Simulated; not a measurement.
**(CdSe)12/(CdTe)8 zinc blende (110) superlattice on CdTe (CdSe held in this type, which need not be the stable form)**

A (110) superlattice of 12 layers of CdSe and 8 of CdTe (both in the zinc blende type), in-plane lattice that of CdTe; the cell holds Cd20Se12Te8 (CdSe held in this type, which need not be the stable form).

Method: PBE (plane waves to 420 eV, PAW). Scalar-relativistic, without spin–orbit coupling; with elements this heavy it can move edges by tenths of an eV. Its k-point mesh 5×4×1, Fermi–Dirac width 0.01 eV.

| Property | Value |
|---|---|
| period | 43.64 Å |
| in-plane lattice vector | 4.680 Å |
| strain of bulk CdSe held on this lattice, in plane and along the normal | +6.81 and +6.78 %, then -5.05 % |
| PBE gap of the superlattice over the mesh and listed points off it | 0.08 eV |

```yaml
crystal:
  lattice:
    - [4.67978, 0.00000, 0.00000]
    - [0.00000, 6.61629, 0.00000]
    - [0.00000, 0.00000, 43.64165]
  atoms:
    - { symbol: Cd, position: [0.00000, 0.01811, 0.00146] }
    - { symbol: Se, position: [0.50000, 0.24551, 0.00085] }
    - { symbol: Cd, position: [0.50000, 0.51470, 0.04810] }
    - { symbol: Se, position: [0.00000, 0.74740, 0.04843] }
    - { symbol: Cd, position: [0.00000, 0.01275, 0.09612] }
    - { symbol: Se, position: [0.50000, 0.24691, 0.09559] }
    - { symbol: Cd, position: [0.50000, 0.51119, 0.14344] }
    - { symbol: Se, position: [0.00000, 0.74577, 0.14356] }
    - { symbol: Cd, position: [0.00000, 0.01124, 0.19126] }
    - { symbol: Se, position: [0.50000, 0.24538, 0.19113] }
    - { symbol: Cd, position: [0.50000, 0.51104, 0.23876] }
    - { symbol: Se, position: [0.00000, 0.74520, 0.23886] }
    - { symbol: Cd, position: [0.00000, 0.01104, 0.28651] }
    - { symbol: Se, position: [0.50000, 0.24520, 0.28642] }
    - { symbol: Cd, position: [0.50000, 0.51124, 0.33401] }
    - { symbol: Se, position: [0.00000, 0.74538, 0.33414] }
    - { symbol: Cd, position: [0.00000, 0.01119, 0.38183] }
    - { symbol: Se, position: [0.50000, 0.24577, 0.38172] }
    - { symbol: Cd, position: [0.50000, 0.51275, 0.42916] }
    - { symbol: Se, position: [0.00000, 0.74691, 0.42968] }
    - { symbol: Cd, position: [0.00000, 0.01470, 0.47718] }
    - { symbol: Se, position: [0.50000, 0.24740, 0.47685] }
    - { symbol: Cd, position: [0.50000, 0.51811, 0.52381] }
    - { symbol: Se, position: [0.00000, 0.74551, 0.52443] }
    - { symbol: Cd, position: [0.00000, 0.99016, 0.57411] }
    - { symbol: Te, position: [0.50000, 0.24458, 0.57513] }
    - { symbol: Cd, position: [0.50000, 0.49216, 0.62893] }
    - { symbol: Te, position: [0.00000, 0.74346, 0.62833] }
    - { symbol: Cd, position: [0.00000, 0.99321, 0.68195] }
    - { symbol: Te, position: [0.50000, 0.24325, 0.68251] }
    - { symbol: Cd, position: [0.50000, 0.49401, 0.73603] }
    - { symbol: Te, position: [0.00000, 0.74397, 0.73568] }
    - { symbol: Cd, position: [0.00000, 0.99401, 0.78925] }
    - { symbol: Te, position: [0.50000, 0.24397, 0.78959] }
    - { symbol: Cd, position: [0.50000, 0.49321, 0.84332] }
    - { symbol: Te, position: [0.00000, 0.74325, 0.84276] }
    - { symbol: Cd, position: [0.00000, 0.99216, 0.89634] }
    - { symbol: Te, position: [0.50000, 0.24346, 0.89694] }
    - { symbol: Cd, position: [0.50000, 0.49016, 0.95116] }
    - { symbol: Te, position: [0.00000, 0.74458, 0.95014] }
```
